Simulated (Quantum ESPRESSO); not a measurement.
Quantum ESPRESSO 7.5, DFT, PBE, plane waves, PseudoDojo 0.5 standard norm-conserving PBE (local tails restored to the Coulomb form): bcc W, atoms displaced, 2 atoms. Basis and mesh were picked for this test and aren't claimed converged.

```fortran
&CONTROL
  calculation = 'scf'
  pseudo_dir = './pseudo'
  outdir = './out'
  tprnfor = .true.
  tstress = .false.
/
&SYSTEM
  ibrav = 0
  nat = 2
  ntyp = 1
  ecutwfc = 74.0
  ecutrho = 296.0
  occupations = 'smearing'
  smearing = 'mv'
  degauss = 0.02
/
&ELECTRONS
  conv_thr = 2e-09
/
ATOMIC_SPECIES
W 183.8400 W.upf
CELL_PARAMETERS angstrom
  3.165000000000   0.000000000000   0.000000000000
  0.000000000000   3.165000000000   0.000000000000
  0.000000000000   0.000000000000   3.165000000000
ATOMIC_POSITIONS crystal
W   0.002040000000   0.998101000000   0.007594000000
W   0.503433000000   0.481719000000   0.497826000000
K_POINTS automatic
8 8 8 0 0 0
```

```bash
OMP_NUM_THREADS=1 mpirun -np 96 pw.x -nk 3 -in pw.in
```

The program reports k-points computed: 260, bands: 18, electrons: 28, G-vectors of the density: 18349, FFT grid: 36×36×36.

It runs on a single node (AMD EPYC (Zen 5), 96 cores on 1 socket, no SMT, 12 L3 cache groups).

On 96 ranks this takes 7.9 s. Each time is the median wall time of two to five repeats, run one at a time on the otherwise empty machine; start-up is included. Processes are pinned to neighbouring cores unless said otherwise. Build: conda-forge: Open MPI 5.0, OpenMP, OpenBLAS 0.3.34 (pthreads), FFTW, ScaLAPACK, ELPA. Other compilers and libraries give other times. Scratch files lie in a memory file system.

Task: Speed this job up; the result has to stay within 1.0 meV/atom in energy, 10 meV/Å in forces (largest component). Keep to 96 cores.

Result: This is not unique; one that fits is going from -nk 3 to -nk 24, one of the fastest among the values tried that keep the result.

```diff
-OMP_NUM_THREADS=1 mpirun -np 96 pw.x -nk 3 -in pw.in
+OMP_NUM_THREADS=1 mpirun -np 96 pw.x -nk 24 -in pw.in
```

Time: 7.9 s to 2.9 s (2.7× as fast). The largest move is in FFTs of H·ψ (vloc_psi): 3.4 s to 0.70 s. SCF iterations go from 8 to 9. These two results differ by: energy equal as printed, forces (largest component) 0.018 meV/Å. Others tried: -nk 12 (3.1 s); -nk 48 (3.2 s); -nk 32 (3.2 s); -nk 16 (3.4 s); -nk 96 (3.6 s); -nk 8 (3.8 s); -nk 6 (4.0 s); -nk left out (the program takes 6) (4.3 s); -nk 4 (6.0 s); -nk 2 (10 s); -nk 1 (25 s). Repeats scatter by up to 18 %. Launch, exit and the like take 0.78 s of the 2.9 s.
